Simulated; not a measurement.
Consider this model of amorphous C110H4 on bcc W (110). The frame is taken from a snapshot of dynamics held at 1800 K (mean kinetic temperature of the stretch 1842 K), run with the CHGNet potential and a short-range wall. The film was packed at a set density and make-up, and crystal atoms are held in the hot stages. The stretch lasted under a few ps.

```
CELL_PARAMETERS angstrom
      9.55287     0.00000     0.00000
      0.00000     9.00653     0.00000
      0.00000     0.00000    19.72476
ATOMIC_POSITIONS crystal
  W  0.99488 0.01706 0.01913
  W  0.11396 0.28386 0.96940
  W  0.97435 0.53459 0.00803
  W  0.17137 0.76266 0.00525
  W  0.31702 0.98404 0.99529
  W  0.48099 0.21623 0.02815
  W  0.33984 0.50498 0.01092
  W  0.49005 0.75921 0.01217
  W  0.67605 0.99081 0.01628
  W  0.84535 0.25395 0.00768
  W  0.67174 0.46392 0.01571
  W  0.82072 0.76316 0.01803
  W  0.16666 0.00000 0.12936
  W  0.00000 0.25000 0.12936
  W  0.16666 0.50000 0.12936
  W  0.00000 0.75000 0.12936
  W  0.50000 0.00000 0.12936
  W  0.33333 0.25000 0.12936
  W  0.50000 0.50000 0.12936
  W  0.33333 0.75000 0.12936
  W  0.83333 0.00000 0.12936
  W  0.66667 0.25000 0.12936
  W  0.83333 0.50000 0.12936
  W  0.66667 0.75000 0.12936
  W  0.00000 0.00000 0.24352
  W  0.16666 0.25000 0.24352
  W  0.00000 0.50000 0.24352
  W  0.16666 0.75000 0.24352
  W  0.33333 0.00000 0.24352
  W  0.50000 0.25000 0.24352
  W  0.33333 0.50000 0.24352
  W  0.50000 0.75000 0.24352
  W  0.66667 0.00000 0.24352
  W  0.83333 0.25000 0.24352
  W  0.66667 0.50000 0.24352
  W  0.83333 0.75000 0.24352
  W  0.18250 0.99565 0.36435
  W  0.99516 0.23505 0.35555
  W  0.13032 0.48487 0.36678
  W  0.96413 0.73044 0.36602
  W  0.50439 0.98320 0.34956
  W  0.32972 0.25497 0.34889
  W  0.50620 0.48200 0.35170
  W  0.34101 0.72492 0.36918
  W  0.85621 0.98171 0.37556
  W  0.65889 0.21169 0.35481
  W  0.80266 0.48938 0.36159
  W  0.66574 0.73878 0.35100
  C  0.06086 0.86119 0.73618
  C  0.95991 0.23383 0.46547
  C  0.49940 0.62165 0.87693
  C  0.65007 0.10326 0.92620
  C  0.49490 0.40579 0.54549
  C  0.16359 0.04200 0.92145
  C  0.19843 0.24590 0.62267
  C  0.79197 0.43144 0.75698
  C  0.47264 0.71251 0.44831
  C  0.46531 0.20081 0.81276
  C  0.11275 0.00323 0.75542
  C  0.43362 0.33662 0.84031
  C  0.22418 0.63442 0.62429
  C  0.13048 0.88013 0.62028
  C  0.18332 0.49631 0.52638
  C  0.78243 0.26705 0.76694
  C  0.01271 0.96898 0.61178
  C  0.62742 0.42713 0.43153
  C  0.72918 0.69787 0.89518
  C  0.06170 0.29559 0.72063
  C  0.06065 0.58985 0.51937
  C  0.07778 0.24803 0.65474
  C  0.62351 0.01410 0.65425
  C  0.47235 0.61850 0.80580
  C  0.77002 0.66322 0.55088
  C  0.16446 0.58138 0.88433
  C  0.59522 0.94965 0.48254
  C  0.09872 0.32938 0.86584
  C  0.81286 0.75034 0.44329
  C  0.77028 0.95773 0.66101
  C  0.81541 0.85423 0.72540
  C  0.02968 0.09361 0.45091
  C  0.81732 0.60595 0.48073
  C  0.06806 0.57999 0.72719
  C  0.08145 0.15757 0.76519
  C  0.11206 0.44446 0.75699
  C  0.48418 0.67205 0.51419
  C  0.50829 0.41304 0.47344
  C  0.17740 0.85590 0.48025
  C  0.92581 0.77319 0.71251
  C  0.88864 0.92135 0.94564
  C  0.80889 0.61926 0.94444
  C  0.49267 0.02917 0.90826
  C  0.40571 0.36415 0.90931
  C  0.14395 0.78376 0.41613
  C  0.78412 0.38167 0.87126
  C  0.09850 0.75970 0.89579
  C  0.25533 0.48473 0.45836
  C  0.30695 0.36466 0.61032
  C  0.16705 0.02099 0.47460
  C  0.60967 0.13375 0.71020
  C  0.94796 0.53531 0.47379
  C  0.47923 0.17819 0.41041
  C  0.99316 0.12402 0.65225
  C  0.10256 0.73111 0.61669
  C  0.15232 0.71136 0.75059
  C  0.15330 0.54488 0.94930
  C  0.72624 0.75289 0.75809
  C  0.88723 0.89856 0.61345
  C  0.35008 0.81437 0.61564
  C  0.43457 0.30357 0.58384
  C  0.77117 0.66276 0.81867
  C  0.46273 0.44538 0.78938
  C  0.53146 0.04314 0.59924
  C  0.82258 0.52128 0.70139
  C  0.75056 0.17522 0.71499
  C  0.93285 0.61695 0.71484
  C  0.35691 0.10255 0.42042
  C  0.81552 0.44359 0.93763
  C  0.84108 0.10168 0.67765
  C  0.75916 0.10866 0.88022
  C  0.59440 0.74576 0.90424
  C  0.33847 0.27122 0.94848
  C  0.65240 0.21893 0.97690
  C  0.75334 0.33258 0.43607
  C  0.69260 0.07157 0.47056
  C  0.25084 0.95754 0.62272
  C  0.24653 0.49551 0.59434
  C  0.52111 0.88465 0.92924
  C  0.78099 0.19202 0.46551
  C  0.52506 0.37964 0.73244
  C  0.67045 0.58733 0.59028
  C  0.43602 0.80587 0.55612
  C  0.51002 0.20893 0.74475
  C  0.36197 0.67273 0.66044
  C  0.00468 0.68765 0.57200
  C  0.27661 0.11356 0.62726
  C  0.51749 0.56134 0.57233
  C  0.48295 0.03279 0.83349
  C  0.45412 0.90922 0.80168
  C  0.13814 0.45737 0.83267
  C  0.05984 0.19573 0.83780
  C  0.47901 0.51091 0.92815
  C  0.55742 0.84424 0.43330
  C  0.20236 0.89470 0.89548
  C  0.42445 0.14531 0.59938
  C  0.03854 0.10760 0.89499
  C  0.96666 0.80661 0.92047
  C  0.87325 0.76243 0.57245
  C  0.52069 0.93672 0.54334
  C  0.36389 0.42351 0.43628
  C  0.70618 0.51123 0.65145
  C  0.29922 0.71544 0.73861
  C  0.98837 0.42094 0.43205
  C  0.46004 0.55970 0.64188
  C  0.56129 0.46921 0.67838
  C  0.77484 0.24465 0.83743
  C  0.78220 0.49327 0.81818
  C  0.41795 0.76557 0.77772
  C  0.88807 0.06054 0.91201
  H  0.24568 0.77992 0.50602
  H  0.20983 0.09810 0.51345
  H  0.62643 0.77968 0.76855
  H  0.20951 0.98149 0.78386
```

These are PBE, scalar-relativistic without spin-orbit coupling (plane waves to 420 eV, PAW) values and carry that method's errors. Sampling: a 2×2×1 Γ-centred mesh; Fermi-Dirac width 0.1 eV; no spin polarisation.

### Question
What static pressure (without the ions' kinetic part) does the frame have on this sampling and cutoff?

### Answer
78.6 kbar

### Question
List the forces that the calculation returns.

### Answer

| atom | Fx | Fy | Fz |
|---|---|---|---|
| W1 | 3.02 | 0.04 | 3.00 |
| W2 | 3.49 | 0.01 | -0.34 |
| W3 | 1.29 | -2.42 | 2.14 |
| W4 | -1.57 | -2.12 | 1.55 |
| W5 | 1.28 | 1.88 | 0.32 |
| W6 | -2.59 | 1.92 | -0.88 |
| W7 | -1.04 | -1.02 | 1.30 |
| W8 | 1.56 | -2.03 | 1.21 |
| W9 | -1.86 | 0.73 | 2.14 |
| W10 | 2.94 | 0.25 | 3.17 |
| W11 | -3.68 | 2.23 | -0.42 |
| W12 | 1.28 | 0.44 | 2.62 |
| W13 | 0.35 | 0.21 | -0.57 |
| W14 | 0.19 | 0.38 | -0.41 |
| W15 | -0.27 | 0.13 | -0.50 |
| W16 | 0.33 | 0.16 | -0.53 |
| W17 | -0.43 | -0.58 | -0.28 |
| W18 | -1.82 | 0.07 | 1.75 |
| W19 | -0.45 | -0.31 | -0.37 |
| W20 | -0.28 | 0.04 | 0.06 |
| W21 | 0.23 | 0.55 | 0.67 |
| W22 | 0.83 | -0.15 | 0.61 |
| W23 | 0.10 | -0.23 | -0.26 |
| W24 | -0.67 | -0.54 | 0.07 |
| W25 | 0.08 | -0.66 | 1.07 |
| W26 | -0.76 | -0.15 | -0.92 |
| W27 | -0.41 | 0.22 | -0.18 |
| W28 | -0.05 | -0.13 | 0.50 |
| W29 | -0.49 | -0.76 | -0.16 |
| W30 | -0.24 | -0.45 | -1.59 |
| W31 | -0.67 | 0.74 | -0.14 |
| W32 | -0.56 | -0.52 | -0.73 |
| W33 | 0.85 | -0.66 | -0.50 |
| W34 | -0.06 | -0.32 | -0.29 |
| W35 | 0.31 | -0.62 | -1.15 |
| W36 | 0.15 | 0.20 | -0.26 |
| W37 | 0.62 | 0.19 | -0.12 |
| W38 | 0.44 | 0.84 | -0.68 |
| W39 | 2.92 | 1.57 | -2.17 |
| W40 | 2.86 | 0.79 | -1.56 |
| W41 | -2.51 | -1.09 | -0.60 |
| W42 | -1.70 | 3.46 | -1.86 |
| W43 | -1.60 | 2.81 | -1.17 |
| W44 | -1.31 | -0.14 | -2.04 |
| W45 | -1.11 | 0.54 | 0.74 |
| W46 | 0.87 | 1.49 | 1.64 |
| W47 | 1.84 | -1.68 | 0.52 |
| W48 | -0.80 | 1.43 | 1.72 |
| C49 | 0.66 | -2.94 | 1.74 |
| C50 | -0.37 | -2.36 | -0.28 |
| C51 | 1.01 | 0.72 | 0.28 |
| C52 | -4.42 | 0.54 | -0.29 |
| C53 | 3.38 | 2.15 | -3.12 |
| C54 | -1.21 | -2.79 | -0.49 |
| C55 | 7.01 | 1.33 | -1.47 |
| C56 | 0.50 | -4.37 | -0.81 |
| C57 | 2.31 | -0.07 | -0.71 |
| C58 | 0.93 | -5.72 | -3.16 |
| C59 | -0.43 | -2.53 | -0.15 |
| C60 | -0.29 | 1.18 | 0.05 |
| C61 | 0.35 | -0.69 | 0.38 |
| C62 | -2.73 | 3.24 | -0.71 |
| C63 | -0.02 | 2.64 | -1.82 |
| C64 | 0.40 | 5.39 | 2.45 |
| C65 | -1.87 | 4.07 | 2.64 |
| C66 | 1.55 | -3.37 | 1.36 |
| C67 | 2.75 | -0.61 | -4.25 |
| C68 | 3.19 | 1.60 | 6.93 |
| C69 | -2.66 | -1.97 | 1.51 |
| C70 | -4.74 | -0.32 | 0.65 |
| C71 | -2.78 | 2.25 | -0.42 |
| C72 | -1.09 | -2.42 | 1.43 |
| C73 | -1.09 | -1.74 | -0.93 |
| C74 | -3.13 | 1.66 | -4.75 |
| C75 | 1.22 | 1.95 | 1.67 |
| C76 | 0.39 | 0.12 | 1.00 |
| C77 | 0.69 | -0.64 | -2.87 |
| C78 | 2.66 | 0.12 | -0.67 |
| C79 | -7.59 | -0.48 | -0.97 |
| C80 | 0.80 | -1.18 | -1.01 |
| C81 | -2.69 | 4.25 | 0.06 |
| C82 | 3.63 | 0.98 | 2.69 |
| C83 | -2.14 | 2.91 | 2.18 |
| C84 | -1.28 | -2.15 | -0.03 |
| C85 | -2.34 | 1.76 | 6.15 |
| C86 | -1.33 | -1.37 | -0.21 |
| C87 | -0.53 | 1.14 | -3.18 |
| C88 | 7.42 | 1.51 | 0.51 |
| C89 | -1.21 | -1.28 | -1.71 |
| C90 | -1.97 | -5.18 | -1.86 |
| C91 | 2.03 | 0.54 | -0.99 |
| C92 | 2.84 | 2.99 | -3.64 |
| C93 | 0.04 | 0.70 | 0.85 |
| C94 | 0.28 | 3.57 | -0.31 |
| C95 | 2.32 | 1.18 | -1.26 |
| C96 | -7.52 | 1.13 | 4.11 |
| C97 | -1.53 | -4.06 | 2.12 |
| C98 | -2.39 | -0.06 | 2.31 |
| C99 | 3.34 | -4.32 | -3.16 |
| C100 | 3.39 | 1.58 | 1.68 |
| C101 | 0.65 | -1.46 | 2.02 |
| C102 | -4.98 | -4.79 | -2.39 |
| C103 | 5.37 | -1.68 | -0.31 |
| C104 | -0.08 | 1.60 | -2.04 |
| C105 | 1.04 | -1.67 | 2.92 |
| C106 | 2.43 | 1.32 | 2.38 |
| C107 | -4.66 | -2.91 | -2.37 |
| C108 | 3.13 | 0.94 | -0.51 |
| C109 | -3.05 | -3.99 | 2.56 |
| C110 | -0.88 | -3.23 | 3.07 |
| C111 | 0.31 | 3.55 | -0.15 |
| C112 | 3.38 | -3.67 | 1.50 |
| C113 | -4.21 | -1.93 | -2.87 |
| C114 | -2.31 | 0.73 | 1.22 |
| C115 | 0.67 | 2.78 | -2.08 |
| C116 | 0.30 | -2.50 | -0.15 |
| C117 | -0.08 | 0.14 | -2.03 |
| C118 | 5.11 | -0.59 | -2.71 |
| C119 | 4.06 | 1.56 | -1.61 |
| C120 | -5.20 | 1.16 | 0.66 |
| C121 | -2.32 | -0.61 | 4.87 |
| C122 | -0.13 | -0.30 | -1.41 |
| C123 | -3.96 | 1.81 | 0.12 |
| C124 | 0.57 | -1.20 | -1.39 |
| C125 | 3.36 | -2.77 | 1.43 |
| C126 | -3.51 | 3.89 | -4.15 |
| C127 | 1.43 | -2.00 | 1.73 |
| C128 | 1.53 | 1.53 | 0.27 |
| C129 | -1.74 | -1.71 | 2.19 |
| C130 | 1.79 | -0.28 | 0.26 |
| C131 | 2.21 | 1.46 | -0.07 |
| C132 | -0.97 | 5.38 | 0.54 |
| C133 | -5.29 | 1.21 | 2.76 |
| C134 | 0.12 | -1.37 | -3.32 |
| C135 | 4.34 | -2.33 | -3.44 |
| C136 | 1.17 | -0.68 | -2.52 |
| C137 | -2.43 | 4.26 | 1.58 |
| C138 | -0.97 | -3.52 | -2.21 |
| C139 | -0.22 | 1.40 | -1.54 |
| C140 | 1.73 | 1.44 | -4.22 |
| C141 | 0.32 | -0.04 | -0.18 |
| C142 | -0.52 | -0.25 | -1.02 |
| C143 | -0.69 | -0.87 | 1.89 |
| C144 | -3.05 | 3.25 | 0.79 |
| C145 | -2.69 | -0.63 | 1.18 |
| C146 | 2.51 | -2.05 | 0.72 |
| C147 | 1.61 | 0.96 | 1.88 |
| C148 | -0.58 | -0.61 | -0.53 |
| C149 | 7.95 | -2.67 | -1.78 |
| C150 | -1.03 | 1.22 | 1.21 |
| C151 | 0.23 | -0.10 | -1.26 |
| C152 | -1.32 | -5.10 | 0.45 |
| C153 | 1.97 | 0.31 | 1.14 |
| C154 | 1.01 | 1.78 | -1.70 |
| C155 | -0.29 | -1.03 | 0.38 |
| C156 | 1.15 | 4.77 | 2.15 |
| C157 | 0.72 | 1.05 | 1.94 |
| C158 | 0.60 | 0.61 | -2.11 |
| H159 | 0.62 | 0.81 | 1.12 |
| H160 | 0.17 | -0.81 | -0.41 |
| H161 | -3.22 | 1.11 | -0.12 |
| H162 | 0.16 | -0.06 | 0.07 |
(forces in eV/Å)
